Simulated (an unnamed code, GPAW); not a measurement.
A GPAW input for a self-consistent single point of Pt (Fm-3m, 1 atom in the cell) (DFT PBE, plane waves, GPAW PAW datasets PBE (gpaw-data 1.0.1)):

```python
from ase import Atoms
from ase.units import GPa
from gpaw import GPAW, PW, FermiDirac

atoms = Atoms(['Pt'],
              cell=[[0.000000, 2.003120, 2.003120],
                    [2.003120, 0.000000, 2.003120],
                    [2.003120, 2.003120, 0.000000]],
              scaled_positions=[[0.000000, 0.000000, 0.000000]],
              pbc=True)

calc = GPAW(mode=PW(600),
            xc='PBE',
            kpts=(19, 19, 19),
            occupations=FermiDirac(0.05),
            nbands=-7,
            symmetry={'symmorphic': False, 'tolerance': 0.0005},
            maxiter=100,
            txt='-')

atoms.calc = calc

energy = atoms.get_potential_energy()
print('Energy (eV):', round(energy, 6))
forces = atoms.get_forces()
print('Forces (eV/Ang):')
print(forces.round(5))
stress = atoms.get_stress()
print('Stress (GPa, Voigt):', (stress / GPa).round(4))
```

Translate this input to the unnamed code.

One input that does it (others would too):

Unnamed-code input:
```yaml
crystal:
  lattice:
    - [0.000000, 2.003120, 2.003120]
    - [2.003120, 0.000000, 2.003120]
    - [2.003120, 2.003120, 0.000000]
  atoms:
    - { symbol: Pt, position: [0.000000, 0.000000, 0.000000] }
basis:
  ecutwfc: 30.9 Ry
kpoints:
  mp_grid: { grid: [19, 19, 19] }
hamiltonian:
  xc: pbe
  pseudopotentials: { paw: { folder: ./paw }, kind: paw }
scf:
  occupations: { method: fermi_dirac, width: 0.0037 Ry }
output:
  forces: true
  eigenvalues: true
  stress: true
```

Basis, cutoffs, solver keys and any potentials are the target program's own. This input uses DFT, PBE, plane waves, PAW files. The width in Ry is rounded to four decimals. Both were run: pressure -6.60 GPa in GPAW and -6.36 in the unnamed code. The unnamed code's pressure is the one without its finite-basis correction.

On the unnamed code: the starting cell comes from a database of computed structures (which also holds hypothetical and non-ambient phases and stackings), without a prior relaxation at this level. Its lattice was rescaled by a random factor within 2.5 % of one. Spin polarisation is off. With a pressure of about -6 GPa the cell is away from its equilibrium volume at this level.

On GPAW: the starting cell comes from a database of computed structures (which also holds hypothetical and non-ambient phases and stackings), without a prior relaxation at this level. Its lattice was rescaled by a random factor within 2.5 % of one. Spin polarisation is off. With a pressure of about -7 GPa the cell is away from its equilibrium volume at this level.
